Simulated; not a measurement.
# (ZnO)8/(CdO)2 wurtzite (10-10) superlattice on ZnO (CdO held in this type, which need not be the stable form)

A (10-10) superlattice of 8 layers of ZnO and 2 of CdO (both in the wurtzite type), in-plane lattice that of ZnO; the cell holds Zn16O20Cd4 (CdO held in this type, which need not be the stable form).

Calculation: PBE (plane waves to 420 eV, PAW). Spin–orbit coupling is left out; PBE gaps are too small against experiment. Its k-point mesh 9×6×1, Fermi–Dirac width 0.01 eV.

- period = 29.81 Å
- in-plane lattice vector = 3.279 Å
- strain of bulk CdO held on this lattice, in plane and along the normal = -10.64 and -8.67 %, then +11.86 %
- PBE gap of the superlattice over the mesh and listed points off it = 0.36 eV

```xyz
40
Lattice="3.2795 0.0000 0.0000 0.0000 5.2938 0.0000 0.0000 0.0000 29.8150" Properties=species:S:1:pos:R:3 pbc="T T T"
Zn     0.0000    -0.0279     0.0704
O      0.0000     1.9807     0.1613
Zn     1.6397     2.6354     1.0853
O      1.6397     4.6357     1.0371
Zn     1.6397    -0.0207     2.9339
O      1.6397     1.9848     2.9693
Zn     0.0000     2.6282     3.9087
O      0.0000     4.6343     3.8872
Zn     0.0000    -0.0214     5.7826
O      0.0000     1.9848     5.7983
Zn     1.6397     2.6262     6.7417
O      1.6397     4.6327     6.7313
Zn     1.6397    -0.0215     8.6252
O      1.6397     1.9849     8.6335
Zn     0.0000     2.6256     9.5789
O      0.0000     4.6321     9.5719
Zn     0.0000    -0.0213    11.4649
O      0.0000     1.9852    11.4719
Zn     1.6397     2.6254    12.4186
O      1.6397     4.6318    12.4103
Zn     1.6397    -0.0207    14.3021
O      1.6397     1.9858    14.3126
Zn     0.0000     2.6255    15.2612
O      0.0000     4.6317    15.2455
Zn     0.0000    -0.0187    17.1351
O      0.0000     1.9874    17.1566
Zn     1.6397     2.6262    18.1099
O      1.6397     4.6317    18.0745
Zn     1.6397    -0.0115    19.9585
O      1.6397     1.9888    20.0067
Zn     0.0000     2.6190    20.9734
O      0.0000     4.6276    20.8825
Cd     0.0000    -0.0724    22.9901
O      0.0000     2.1713    22.8936
Cd     1.6397     2.5604    24.3253
O      1.6397     4.8205    24.3985
Cd     1.6397    -0.0865    26.5335
O      1.6397     2.1736    26.4603
Cd     0.0000     2.5745    27.8686
O      0.0000     4.8182    27.9651
```
